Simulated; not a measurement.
A periodic model of amorphous Al45O72H9: The frame is taken from the quench, at a set temperature of 300 K (mean kinetic temperature of the stretch 369 K), run with the CHGNet potential and a short-range wall. O atoms were pushed apart under 1.9 Å during the dynamics, to hinder bonds among them. The volume is set by the preparation, not predicted. It is a model cell: composition and starting density were chosen by hand, and all elements were melted together. The stretch lasted under a few ps.

```yaml
crystal:
  lattice:
    - [10.64792, 0.00000, 0.00000]
    - [0.00000, 10.64792, 0.00000]
    - [0.00000, 0.00000, 10.64792]
  atoms:
    - { symbol: Al, position: [0.14873, 0.30002, 0.76525] }
    - { symbol: Al, position: [0.55405, 0.59870, 0.31251] }
    - { symbol: Al, position: [0.96290, 0.57087, 0.70528] }
    - { symbol: Al, position: [0.60527, 0.46571, 0.73472] }
    - { symbol: Al, position: [0.80152, 0.66438, 0.50168] }
    - { symbol: Al, position: [0.51089, 0.70825, 0.58032] }
    - { symbol: Al, position: [0.12171, 0.72205, 0.23939] }
    - { symbol: Al, position: [0.22605, 0.09397, 0.96273] }
    - { symbol: Al, position: [0.33970, 0.48265, 0.74794] }
    - { symbol: Al, position: [0.95745, 0.29563, 0.58305] }
    - { symbol: Al, position: [0.96961, 0.99390, 0.14118] }
    - { symbol: Al, position: [0.57932, 0.98108, 0.67712] }
    - { symbol: Al, position: [0.84969, 0.40946, 0.85072] }
    - { symbol: Al, position: [0.48909, 0.27438, 0.35394] }
    - { symbol: Al, position: [0.24627, 0.37654, 0.47088] }
    - { symbol: Al, position: [0.26514, 0.50908, 0.17737] }
    - { symbol: Al, position: [0.76276, 0.37682, 0.13327] }
    - { symbol: Al, position: [0.00108, 0.86606, 0.40837] }
    - { symbol: Al, position: [0.70697, 0.91934, 0.47555] }
    - { symbol: Al, position: [0.00364, 0.24796, 0.03090] }
    - { symbol: Al, position: [0.69183, 0.41614, 0.40999] }
    - { symbol: Al, position: [0.49930, 0.10301, 0.10434] }
    - { symbol: Al, position: [0.74769, 0.16129, 0.28358] }
    - { symbol: Al, position: [0.36578, 0.19204, 0.64378] }
    - { symbol: Al, position: [0.26217, 0.23767, 0.20740] }
    - { symbol: Al, position: [0.36496, 0.32639, 0.94929] }
    - { symbol: Al, position: [0.68179, 0.20666, 0.59221] }
    - { symbol: Al, position: [0.29630, 0.70529, 0.44150] }
    - { symbol: Al, position: [0.03327, 0.84184, 0.79495] }
    - { symbol: Al, position: [0.99468, 0.26736, 0.30743] }
    - { symbol: Al, position: [0.75318, 0.71168, 0.78311] }
    - { symbol: Al, position: [0.99234, 0.51569, 0.12457] }
    - { symbol: Al, position: [0.07097, 0.55974, 0.43540] }
    - { symbol: Al, position: [0.10129, 0.03292, 0.58579] }
    - { symbol: Al, position: [0.66377, 0.23148, 0.94511] }
    - { symbol: Al, position: [0.67494, 0.92046, 0.17292] }
    - { symbol: Al, position: [0.52319, 0.84229, 0.90178] }
    - { symbol: Al, position: [0.43472, 0.62440, 0.00884] }
    - { symbol: Al, position: [0.29491, 0.90945, 0.69620] }
    - { symbol: Al, position: [0.35914, 0.88519, 0.18520] }
    - { symbol: Al, position: [0.23045, 0.84067, 0.99247] }
    - { symbol: Al, position: [0.68384, 0.63398, 0.06419] }
    - { symbol: Al, position: [0.76977, 0.93796, 0.92703] }
    - { symbol: Al, position: [0.90540, 0.11891, 0.78607] }
    - { symbol: Al, position: [0.14113, 0.58065, 0.89965] }
    - { symbol: O, position: [0.66119, 0.20814, 0.13585] }
    - { symbol: O, position: [0.12356, 0.86879, 0.65403] }
    - { symbol: O, position: [0.68895, 0.69098, 0.62290] }
    - { symbol: O, position: [0.75519, 0.11047, 0.87748] }
    - { symbol: O, position: [0.51651, 0.95274, 0.21097] }
    - { symbol: O, position: [0.52676, 0.63756, 0.15065] }
    - { symbol: O, position: [0.08004, 0.09315, 0.06207] }
    - { symbol: O, position: [0.05914, 0.37738, 0.44967] }
    - { symbol: O, position: [0.22260, 0.42266, 0.86205] }
    - { symbol: O, position: [0.84596, 0.82200, 0.47832] }
    - { symbol: O, position: [0.83841, 0.22533, 0.67342] }
    - { symbol: O, position: [0.14452, 0.17710, 0.31238] }
    - { symbol: O, position: [0.94779, 0.01707, 0.64573] }
    - { symbol: O, position: [0.68136, 0.87825, 0.78653] }
    - { symbol: O, position: [0.66747, 0.38943, 0.56915] }
    - { symbol: O, position: [0.33617, 0.87401, 0.36519] }
    - { symbol: O, position: [0.13271, 0.59516, 0.71963] }
    - { symbol: O, position: [0.97848, 0.51931, 0.91254] }
    - { symbol: O, position: [0.37307, 0.26780, 0.47500] }
    - { symbol: O, position: [0.80651, 0.34627, 0.29524] }
    - { symbol: O, position: [0.82504, 0.54078, 0.13350] }
    - { symbol: O, position: [0.46272, 0.40668, 0.82737] }
    - { symbol: O, position: [0.84057, 0.31329, 0.00156] }
    - { symbol: O, position: [0.03806, 0.36100, 0.15675] }
    - { symbol: O, position: [0.38903, 0.79540, 0.01150] }
    - { symbol: O, position: [0.46242, 0.65660, 0.42658] }
    - { symbol: O, position: [0.15064, 0.57588, 0.07200] }
    - { symbol: O, position: [0.32367, 0.62162, 0.86230] }
    - { symbol: O, position: [0.42082, 0.20240, 0.22525] }
    - { symbol: O, position: [0.81650, 0.95732, 0.09034] }
    - { symbol: O, position: [0.64664, 0.45926, 0.04174] }
    - { symbol: O, position: [0.70813, 0.58562, 0.39052] }
    - { symbol: O, position: [0.11188, 0.75080, 0.91526] }
    - { symbol: O, position: [0.19472, 0.84952, 0.15020] }
    - { symbol: O, position: [0.71737, 0.03544, 0.58889] }
    - { symbol: O, position: [0.80514, 0.72401, 0.95829] }
    - { symbol: O, position: [0.71824, 0.75465, 0.21557] }
    - { symbol: O, position: [0.25427, 0.38307, 0.28389] }
    - { symbol: O, position: [0.94201, 0.59126, 0.53752] }
    - { symbol: O, position: [0.56546, 0.67068, 0.91722] }
    - { symbol: O, position: [0.22809, 0.54273, 0.47273] }
    - { symbol: O, position: [0.90637, 0.15030, 0.20937] }
    - { symbol: O, position: [0.97827, 0.40637, 0.71223] }
    - { symbol: O, position: [0.98738, 0.85160, 0.23564] }
    - { symbol: O, position: [0.88981, 0.20496, 0.44139] }
    - { symbol: O, position: [0.63523, 0.21211, 0.40944] }
    - { symbol: O, position: [0.02026, 0.58912, 0.27960] }
    - { symbol: O, position: [0.48168, 0.56410, 0.66745] }
    - { symbol: O, position: [0.55927, 0.87427, 0.53623] }
    - { symbol: O, position: [0.61097, 0.94396, 0.00353] }
    - { symbol: O, position: [0.73113, 0.99238, 0.31318] }
    - { symbol: O, position: [0.52867, 0.14385, 0.65108] }
    - { symbol: O, position: [0.27532, 0.04782, 0.60442] }
    - { symbol: O, position: [0.28335, 0.65173, 0.26490] }
    - { symbol: O, position: [0.09317, 0.21144, 0.62545] }
    - { symbol: O, position: [0.53680, 0.43168, 0.34128] }
    - { symbol: O, position: [0.22245, 0.95454, 0.87155] }
    - { symbol: O, position: [0.05021, 0.01117, 0.42687] }
    - { symbol: O, position: [0.26833, 0.36282, 0.64569] }
    - { symbol: O, position: [0.28961, 0.19327, 0.82024] }
    - { symbol: O, position: [0.91660, 0.73159, 0.75211] }
    - { symbol: O, position: [0.33986, 0.76624, 0.60578] }
    - { symbol: O, position: [0.49803, 0.20843, 0.96945] }
    - { symbol: O, position: [0.24196, 0.25784, 0.04596] }
    - { symbol: O, position: [0.34184, 0.02627, 0.07085] }
    - { symbol: O, position: [0.38061, 0.46989, 0.05790] }
    - { symbol: O, position: [0.69267, 0.33097, 0.81932] }
    - { symbol: O, position: [0.02275, 0.21683, 0.86855] }
    - { symbol: O, position: [0.76776, 0.54212, 0.78496] }
    - { symbol: O, position: [0.44722, 0.92415, 0.76616] }
    - { symbol: O, position: [0.11331, 0.75079, 0.41836] }
    - { symbol: O, position: [0.93875, 0.96764, 0.87756] }
    - { symbol: H, position: [0.85521, 0.01871, 0.61288] }
    - { symbol: H, position: [0.13047, 0.08697, 0.35917] }
    - { symbol: H, position: [0.18080, 0.65607, 0.67238] }
    - { symbol: H, position: [0.41862, 0.88321, 0.40107] }
    - { symbol: H, position: [0.80983, 0.75974, 0.22441] }
    - { symbol: H, position: [0.57304, 0.44678, 0.99162] }
    - { symbol: H, position: [0.91739, 0.12240, 0.46884] }
    - { symbol: H, position: [0.34694, 0.68727, 0.80676] }
    - { symbol: H, position: [0.89311, 0.69169, 0.97046] }
```

Level of theory: PBE, scalar-relativistic without spin-orbit coupling (plane waves to 420 eV, PAW). Sampling: the zone centre alone; Fermi-Dirac width 0.02 eV; no spin polarisation.

What static pressure (without the ions' kinetic part) does the frame have on this sampling and cutoff?

3.40 GPa

Which atoms bear the largest forces, and how large is the r.m.s. force component?

Al18 (2.95 eV/Å along [-0.72, -0.57, -0.40]), Al43 (2.93 eV/Å along [0.45, 0.88, 0.14]), Al19 (2.71 eV/Å along [0.15, 0.18, -0.97]), O96 (2.50 eV/Å along [-0.02, 0.19, 0.98]), O58 (2.41 eV/Å along [-0.95, 0.09, 0.29]), O103 (2.33 eV/Å along [0.49, 0.69, 0.53]), O116 (2.31 eV/Å along [0.71, -0.71, 0.03]), Al40 (2.21 eV/Å along [0.43, 0.66, 0.62]). The r.m.s. component is 0.76 eV/Å.
